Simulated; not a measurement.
Take TiC in the rock salt structure (space group Fm-3m, No. 225; a = 4.3327 Å; relaxed with 0.1 eV smearing) as the base. Axes: x, y, z lie along the cube axes.

(Cell as relaxed with PBE.)

Levels (PAW, earlier PAW set): PBE (420 eV, no SOC); r2SCAN (500 eV, no SOC).

Each level relaxes its own structure.

| base | PBE | r2SCAN |
|---|---|---|
| volume per atom | 10.17 Å³ | 10.14 Å³ |
| lattice parameter a | 4.333 Å | 4.329 Å |
| band gap | zero | zero |

Perturbation: uniaxial strain ε_zz = +4.70 %, all other strain components held at zero; the atoms relax in the strained cell.

```tsv
quantity	PBE	r2SCAN
energy relative to the base (free energy F)	+30 meV/atom	?
pressure (mean of the normal stresses, compression positive)	-9.6 GPa	?
shortest interatomic distance	2.166 Å	?
```

### Question
What does r2SCAN give?

### Answer

- energy relative to the base (free energy F), r2SCAN: +31 meV/atom
- pressure (mean of the normal stresses, compression positive), r2SCAN: -10.1 GPa
- shortest interatomic distance, r2SCAN: 2.164 Å

PBE's energy relative to the base lies 1.1 meV/atom below r2SCAN's; PBE's pressure lies 0.5 GPa above r2SCAN's; PBE's shortest interatomic distance lies 0.002 Å above r2SCAN's (0.1 %). Neither level is exact; r2SCAN is the comparison here, not a measurement.

No phonon test of stability was made. All final runs are without spin polarisation.
